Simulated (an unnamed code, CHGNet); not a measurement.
GaAs (zinc blende), {110} plane, cut in the gap of 2.03 Å between AsGa and AsGa layers, slip along 1/2<110>

One fault in a tilted periodic cell of 8 layers (16.250 Å high, held); atoms relax along the normal alone, which with the held height raises the peaks somewhat. Slip vector 4.063 Å long. Levels: PBE (unnamed code, plane waves, PAW) and the machine-learned potential CHGNet 0.3.0.

Scalar-relativistic, no spin-orbit coupling.

```
fraction of slip  CHGNet γ (mJ/m²)  PBE γ (mJ/m²)
----------------  ----------------  -------------
0.000                            0              0
0.083                           15             54
0.167                           74            218
0.250                          159            489
0.333                          257     (withheld)
0.417                          319           1180
0.500                          339     (withheld)
0.583                          319           1180
0.667                          257     (withheld)
0.750                          159            486
0.833                           74            215
0.917                           15             50
```

**Question.** Fill in the missing entries.

**Answer.** 
- 0.333, PBE γ (mJ/m²): 840
- 0.500, PBE γ (mJ/m²): 1330
- 0.667, PBE γ (mJ/m²): 837

At the PBE peak CHGNet gives 25 % of the PBE energy.
